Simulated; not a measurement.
A stack in vacuum: Sc-slab (1×1, four atomic layers) on WS2 (1×1), started at parallel, shifted by (1/3,2/3) (WS2 trigonal-prismatic (1H); facing Sc atop S, held by symmetry; layers strained to one cell); relaxed from a spacing of 2.9 Å at this registry, which needn't be a minimum against sideways shifts.

Methods: PBE+D3(BJ) (plane waves to 420 eV, PAW); PBE (plane waves to 420 eV, PAW); r2SCAN (plane waves to 500 eV, PAW). Geometries and values that name no level are of the first. No spin–orbit coupling; with elements this heavy it can move edges by tenths of an eV. Its k-point mesh 15×15×1, Fermi–Dirac width 0.05 eV. A dipole correction is on.

Question: Predict its spacing, binding and band alignment.

Answer: The gap between facing atomic planes is 2.63 Å and the step of the vacuum level across the stack (top less bottom) is -0.64 eV. The in-plane strain of Sc-slab against the same thin slab relaxed alone comes out as -2.4 % and the interaction energy of the frozen layers is -100.2 meV/Å². The interaction energy without the D3 term at this geometry comes out as -52.0 meV/Å², the interaction energy at r2SCAN, without a dispersion term, at this geometry comes out as -62.4 meV/Å² and the spacing and interaction energy when relaxed at plain PBE is 2.7 Å and -53.4 meV/Å². The work functions of the lower and upper faces is 4.36 and 3.71 eV and the estimate of the barrier from a rigid shift of the sheet's edges is withheld, since binding this strong or this close can mix the sheet's bands with the metal's. The work function of the free Sc-slab face is 3.71 eV. The electron barrier by the Schottky–Mott rule, from the layers frozen as in the stack is -0.02 eV.
